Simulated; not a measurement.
## CdTe under a change: pressure 0.7 GPa

Take CdTe in the rock salt structure (space group Fm-3m, No. 225; a = 5.999 Å) as the base.

Perturbation: a hydrostatic pressure of 0.7 GPa.

Computed with PBEsol (PAW; 420 eV plane waves; no spin-orbit coupling). Γ-centred 13×13×13 mesh, Fermi–Dirac width 0.05 eV.

The volume per atom falls by 0.324 Å³ (26.99 Å³ → 26.66 Å³) and the density goes up by 0.09 g/cm³ (7.38 g/cm³ → 7.47 g/cm³). The lattice parameter a decreases by 0.024 Å to 5.975 Å and the shortest interatomic distance shrinks by 0.0121 Å, from 3.000 Å to 2.987 Å. The band gap remains zero.

Cost of the whole job for the changed cell (relaxation, final SCF and bands): about 19 core-seconds (a rough figure).

Load acts through the strain it causes; cell and atoms are relaxed under it. No phonon test of stability was made. All final runs are without spin polarisation. This is not the structure that CdTe has at room temperature and ambient pressure.
